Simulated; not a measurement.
TiO2, response to strain

Consider TiO$_{2}$ in the rutile structure (space group P4_2/mnm, No. 136; a = 4.6434 Å, c = 2.9638 Å). Axes: x, y, z lie along a, b, c of the conventional cell.

Strains are applied to the cell and any free atomic positions relax; under biaxial strain the out-of-plane vector relaxes too.

Level of theory: plane-wave PAW DFT at the PBE level (unnamed code 420 eV), without spin-orbit coupling.

Notes on the quantities. pressure: mean of the normal stresses, compression positive.

```json
[
 {"case": "base", "out-of-plane strain": "–", "electron mass": "0.58 mₑ along c, 1.2 mₑ across (at Γ)", "pressure": "0.00 GPa", "band gap": "1.86 eV"},
 {"case": "biaxial strain +0.60 %, plane normal [001], relaxed out of plane", "out-of-plane strain": "-0.36 %", "electron mass": "0.57 mₑ out of plane, 1.2 mₑ in plane (at Γ)", "pressure": "[?]", "band gap": "1.87 eV"},
 {"case": "biaxial strain +1.20 %, plane normal [001], relaxed out of plane", "out-of-plane strain": "-0.71 %", "electron mass": "0.57 mₑ out of plane, 1.1 mₑ in plane (at Γ)", "pressure": "-2.53 GPa", "band gap": "1.89 eV"},
 {"case": "biaxial strain +1.80 %, plane normal [001], relaxed out of plane", "out-of-plane strain": "[?]", "electron mass": "0.57 mₑ out of plane, 1.1 mₑ in plane (at Γ)", "pressure": "[?]", "band gap": "1.92 eV"},
 {"case": "biaxial strain +2.40 %, plane normal [001], relaxed out of plane", "out-of-plane strain": "-1.33 %", "electron mass": "0.57 mₑ out of plane, 1.1 mₑ in plane (at Γ)", "pressure": "-4.76 GPa", "band gap": "1.94 eV"},
 {"case": "biaxial strain +3.00 %, plane normal [001], relaxed out of plane", "out-of-plane strain": "-1.61 %", "electron mass": "0.57 mₑ out of plane, 1.1 mₑ in plane (at Γ)", "pressure": "-5.76 GPa", "band gap": "1.96 eV"}
]
```

### Question
Some entries are withheld; estimate them.

### Answer

- biaxial strain +0.60 %, plane normal [001], relaxed out of plane, pressure: -1.30 GPa
- biaxial strain +1.80 %, plane normal [001], relaxed out of plane, out-of-plane strain: -1.03 %
- biaxial strain +1.80 %, plane normal [001], relaxed out of plane, pressure: -3.68 GPa

Effective masses come from finite differences of ±0.01 Å⁻¹. Whether these cells are dynamically stable was not tested. All final runs are without spin polarisation.
